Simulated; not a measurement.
The complex Ru vacancy + Si on the Ru site in hcp Ru (the Ru site; Ru 2.66 Å away) and its isolated parts, neutral cells.

These are PBE, PAW (plane waves to 420 eV) values and carry that method's errors. Cell and caveats: 48-site cell; 4×4×4 shifted k-points; energies good to tenths of an eV; the relaxation kept the symmetry of the starting site; flagged in the runs: for some of the defects a host that isn't quite at rest in this cell.

```
defect                                                                   charge  E_f, elements as references (eV)
-----------------------------------------------------------------------  ------  --------------------------------
Ru vacancy                                                                    0                              2.78
Si on the Ru site                                                             0                             -0.39
Ru vacancy + Si on the Ru site [started at the Ru site; Ru 2.66 Å away]       0                              1.97
```

Binding energy, the parts less the complex: 2.78 + -0.39 − (1.97) = 0.42 eV, bound.
